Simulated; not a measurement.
Take BaTe in the rock salt structure (space group Fm-3m, No. 225; a = 7.064 Å) as the base. Axes: x, y, z lie along the cube axes.

Computed with PBE, no SOC.

Now apply this change: uniaxial strain ε_zz = +3.00 %, all other strain components held at zero, atoms relaxed at fixed cell.

Problem. Predict the stress tensor and what it implies for the stiffness.

Solution. Stress of the strained cell less that of the base (GPa, compression positive):
```
  -0.28    0.00    0.00
   0.00   -0.28    0.00
   0.00    0.00   -1.64
```

Then −Δσ_ii/ε with ε = 0.0300 gives secant stiffness values (nonlinear terms included at this strain): C33 ≈ 55 GPa, C13 ≈ 9.2 GPa and C23 ≈ 9.2 GPa.

As a check, the harmonic strain energy −½ V₀ Δσ:ε is 6.8 meV/atom; the computed energy rise is 7.2 meV/atom.

No phonon test of stability was made.
